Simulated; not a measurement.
Results of BLYP (PAW) for rock-salt LaN.

Settings: plane-wave cutoff 520 eV, 12×12×12 k mesh, Fermi–Dirac smearing 0.01 eV, scalar-relativistic PAW data made under PBE.

Cell (relaxed at this level):

Space group Fm-3m (No. 225); a = b = c = 5.3776 Å, α = β = γ = 90.00°

| atom | site | symmetry | x | y | z |
|---|---|---|---|---|---|
| La | 4a | m-3m | 0.0000 | 0.0000 | 0.0000 |
| N | 4b | m-3m | 0.5000 | 0.5000 | 0.5000 |
(The calculation used a cell of 2 atoms; values per cell refer to that cell.)

Question: Predict the bulk modulus B0, band gap, Γ–Γ gap and pressure derivative B′ of the bulk modulus.

Answer: 
* **bulk modulus B0**: 116 GPa
* **band gap**: 0.27 eV
* **Γ–Γ gap**: 3.17 eV
* **pressure derivative B′ of the bulk modulus**: 4.2

Note: the volume lies 5 % above that of the published cell.

Spin–orbit coupling is not included; it can close the smallest gap of 0.27 eV.

Computed values are for the static lattice.

Computing time: around 27 core-seconds (rough).
